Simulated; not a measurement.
Results of PBE-D3(BJ) (plane waves, PAW) for wurtzite ZnTe (metastable phase).

Settings: plane-wave cutoff 520 eV, 12×12×6 k mesh (along the axes of the cell as run), Fermi–Dirac smearing 0.01 eV, scalar-relativistic PAW data made under PBE.

On both sides of the equilibrium volume: at 27.610 Å³/atom the pressure is 1.03 GPa and the direct gap at Γ 1.411 eV; at 28.737 Å³/atom they are -0.92 GPa and 1.223 eV. The fitted bulk modulus is 48.8 GPa.

Task: Work out the volume deformation potential of this gap and its pressure coefficient, in two ways.

Result: a_V = dE_g/d ln V = (1.223 − 1.411)/ln(28.737/27.610) = -4.70 eV. Since dP = −B d ln V, dE_g/dP = −a_V/B = 96 meV/GPa. Straight from the pressures: (1.411 − 1.223)/(1.03 − (-0.92)) = 96 meV/GPa. At this level and over this range the gap at Γ widens under pressure.

Spin–orbit coupling is not included; with these elements it can move the gap by several tenths of an eV or more.

Note: the bulk modulus comes from volumes at which shape and atoms were relaxed.

The program is a quantum-chemistry and plane-wave code.
